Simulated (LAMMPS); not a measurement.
MD of HfO2 (fluorite) with 16 % of Hf sites Gd at zero pressure over temperature, 748 atoms (Gd40Hf216O492, with O vacancies that balance the charge of Gd); each row names its start.

All values are model results, not measurements: classical MD, Buckingham potential of Lewis and Catlow, J. Phys. C 18, 1149 (1985), first set, used with rigid ions (no shells), PPPM sums, short-range terms cut at 10 Å, modified for these runs by an r^-4 repulsive force inside the short-range force's maximum; code LAMMPS.

| T (K), start | state | volume | enthalpy | first peak of g(r), Hf-O | coordination number of Hf by O |
|---|---|---|---|---|---|
| 1200, crystal | crystal in place, with slow hops of O within 100 ps | 11.9529 ± 0.0010 Å³/atom | -35.2166 ± 0.0005 eV/atom | 2.15 Å, height 6.3 | 7.68 (counted to 3.34 Å) |
| 1500, crystal | crystal in place, with slow hops of O within 100 ps | 12.032 ± 0.002 Å³/atom | -35.137 ± 0.002 eV/atom | 2.14 Å, height 5.8 | 7.67 (counted to 3.34 Å) |
| 2000, crystal | crystal in place, with slow hops of O within 100 ps | 12.163 ± 0.003 Å³/atom | -35.001 ± 0.002 eV/atom | 2.13 Å, height 5.1 | 7.67 (counted to 3.30 Å) |
| 2500, crystal | superionic: O diffuses in a host lattice that stays in place | 12.305 ± 0.003 Å³/atom | -34.860 ± 0.002 eV/atom | 2.14 Å, height 4.9 | 7.68 (counted to 3.30 Å) |

Caution: the potential ionic pair potential lewis1985a is fitted to static crystal properties with a polarisable anion, which is rigid here.

Caution: the random arrangement on this lattice is imposed, and need not be a phase that exists in equilibrium.

Caution (row 1500, crystal): enthalpy drifts during the constant-pressure average: a transition or slow ageing; fluctuation values are void.

Caution (row 2500, crystal): a run this short can hold a crystal over, or a liquid under, the potential's own melting point, which these runs don't give.

States go by the mean squared displacement: a species diffuses where it passes 1.5 Å², still rises and gives D over 1e-6 cm²/s; a crystal has left its structure where atoms lie 0.35 Å off their sites on average or a cubic box changes its shape by 3 %, or the axial ratios of another lie 8 % off the starting cell's, which the potential's own relaxation can also do.

The ± values are statistical; the model's systematic error is not in them. Each row has its own random arrangement of Gd and vacancies, and the scatter between arrangements, which can be well above the ± values, is not in them either. Enthalpies count from separated ions.
